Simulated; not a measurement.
L1₂ (Cu3Au-type) Pt3Ti was calculated with PBE (PAW).

Settings: plane-wave cutoff 520 eV, 16×16×16 k mesh, Fermi–Dirac smearing of 0.031 eV width, no spin polarisation, scalar-relativistic PAW data made under PBE.

Computed at the level's own relaxed cell.

```yaml
crystal:
  lattice:
    - [3.94803, 0.00000, 0.00000]
    - [0.00000, 3.94803, 0.00000]
    - [0.00000, 0.00000, 3.94803]
  atoms:
    - { symbol: Ti, position: [0.00000, 0.00000, 0.00000] }
    - { symbol: Pt, position: [0.00000, 0.50000, 0.50000] }
    - { symbol: Pt, position: [0.50000, 0.00000, 0.50000] }
    - { symbol: Pt, position: [0.50000, 0.50000, 0.00000] }
```

Question: Give the elastic tensor (Voigt notation, GPa, ions relaxed, in the Cartesian axes of the cell as printed).

Answer: 
```
  344.8   180.6   180.6     0.0     0.0     0.0
  180.6   344.8   180.6     0.0     0.0     0.0
  180.6   180.6   344.8     0.0     0.0     0.0
    0.0     0.0     0.0   137.3     0.0     0.0
    0.0     0.0     0.0     0.0   137.3     0.0
    0.0     0.0     0.0     0.0     0.0   137.3
```

Spin–orbit coupling is not included.

The computed numbers hold no vibrational or temperature effects.

The program is a quantum-chemistry and plane-wave code.
